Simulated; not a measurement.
**NH3 on monolayer 1H MoS2, one in a 3x3 cell, started at the site 'over Mo at depth 1.6 Å'**

Host crystal: monolayer 1H MoS2, with a band gap (PBE, scalar-relativistic without spin-orbit coupling).

Method: r2SCAN, at the PBE geometry (plane waves to 500 eV, PAW).

Model: 31-atom slab, 2x2x1 mesh, Fermi-Dirac 0.01 eV, dipole correction, single point; no symmetry held, on the structure that PBE left; no spin, no spin-orbit, no U, no dispersion correction. At the end no host atom lies within bonding distance. In PBE it is, or lies within 0.03 eV of, the lowest of the starts that converged; the order may differ at this level.

```yaml
adsorption energy against NH3(g) at the same level: -4.8 kJ/mol
change_of_the_step_from_the_bottom_to_the_top_vacuum_level_against_the_clean_slab: -0.74 eV
height of the binding atom over the mean of the host atoms within 0.3 Å of the top one: 3.240 Å
nearest_host_atoms_of_the_binding_atom: S at 3.72 Å, S at 3.72 Å, S at 3.73 Å
cost: around 5 core-minutes (rough)
```

A negative adsorption energy means that the adsorbate is more stable on the surface than in its reference.
